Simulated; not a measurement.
Take InN in the wurtzite structure (space group P6_3mc, No. 186; a = 3.5805 Å, c = 5.7878 Å) as the base.

The other end (x = 1) is GaN in the wurtzite structure (space group P6_3mc, No. 186): 11.76 Å³/atom, gap 1.71 eV.

The values are results of PBE, without spin-orbit coupling, not measurements.

For the base:

The volume per atom comes out as 16.06 Å³.

Perturbation: a fraction x = 0.167 of the In sites is given to Ga, ordered in a cell of 12 atoms (starting symmetry P31m) and fully relaxed.

Starting cell:

```xyz
12
Lattice="0.0000 0.0000 -5.7003 -5.2896 -3.0539 0.0000 0.0000 6.1079 0.0000" Properties=species:S:1:pos:R:3 pbc="T T T"
In    -3.5264     4.0719    -2.8389
Ga     0.0000     4.0719    -2.8389
In    -1.7632     1.0180    -2.8389
In     0.0000     2.0360    -5.6890
In    -1.7632     5.0899    -5.6890
In    -3.5264     2.0360    -5.6890
N     -3.5264     4.0719    -4.9978
N      0.0000     4.0719    -4.9978
N     -1.7632     1.0180    -4.9978
N      0.0000     2.0360    -2.1477
N     -1.7632     5.0899    -2.1477
N     -3.5264     2.0360    -2.1477
```

Q: What happens to the mixing energy and volume per atom?

A: The mixing energy comes out as +0.01 eV/atom (to 0.01 eV only: unlike meshes or grids); the volume per atom decreases by 0.80 Å³, from 16.06 Å³ to 15.26 Å³.

These are small ordered cells, not random alloys; other orderings at the same x differ. Whether these cells are dynamically stable was not tested. The final runs are not spin-polarised. A zero or small gap of In5GaN6 and InN can be the functional's error rather than a property of the material.
